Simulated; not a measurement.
H on the 1x1 (100) surface of rock-salt TiC (cut with top plane C + Ti), one in a 2x2 cell: adsorption energies (eV for each) against ½ H2(g) (plane waves, PAW). Structures relaxed with PBE; the other functionals are single points on them, with slab and gas at the same level. No dispersion, zero-point or thermal terms. Rows are starts at which the adsorbate stayed; left out, since it moved away, changed or didn't bind there, or the run didn't converge: bridge C-Ti (span 2.2 Å).

Set-up: 33 atoms, 6.6 Å thick at the start under the adsorbate (thin: gaps and levels are the slab's own); mesh 5x5x1; 0.1 eV smearing; dipole correction on; 16 atoms held, the rest relaxed; each run with such symmetry as its start has; no spin, no spin-orbit, no U, no dispersion correction.

| site | PBE | RPBE | r2SCAN |
|---|---|---|---|
| top C | -0.47 | -0.32 | -0.51 |
| top Ti | 1.64 | 1.71 | 1.66 |
| hollow C-C-Ti-Ti | 0.54 | 0.72 | 0.61 |

RPBE moves the energies by 0.13 eV on average against PBE and puts 'top C' lowest, as PBE does. r2SCAN moves the energies by 0.02 eV on average against PBE and puts 'top C' lowest, as PBE does.

The program is an electronic-structure code.
